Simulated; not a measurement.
Base system: CdGeAs₂ in the chalcopyrite structure (space group I-42d, No. 122; a = 5.981 Å, c = 11.298 Å).

Calculations: plane-wave PAW DFT at the r2SCAN level (unnamed code 500 eV), spin-orbit coupling left out.

One change was made to it. Results:

The width of the top valence band increases by 0.42 eV (1.19 eV → 1.61 eV); the density grows by 1.00 g/cm³ to 6.50 g/cm³; the valence-band top at Γ (three highest levels, from the VBM) changes from 0.00, -0.23, -0.23 eV to 0.00, -0.39, -0.39 eV.

Q: Name the change that was made.
(A) pressure 4.5 GPa
(B) pressure 15 GPa
(C) pressure 0.9 GPa

A: B, pressure 15 GPa. For comparison, the valence-band top at Γ in the other runs: pressure 4.5 GPa gives 0.00, -0.27, -0.27 eV; pressure 0.9 GPa gives 0.00, -0.24, -0.24 eV.

The levels and masses belong to the bands next to the band gap. Load acts through the strain it causes; cell and atoms are relaxed under it. Stability against distortions was not tested. No other phases were tried under pressure.
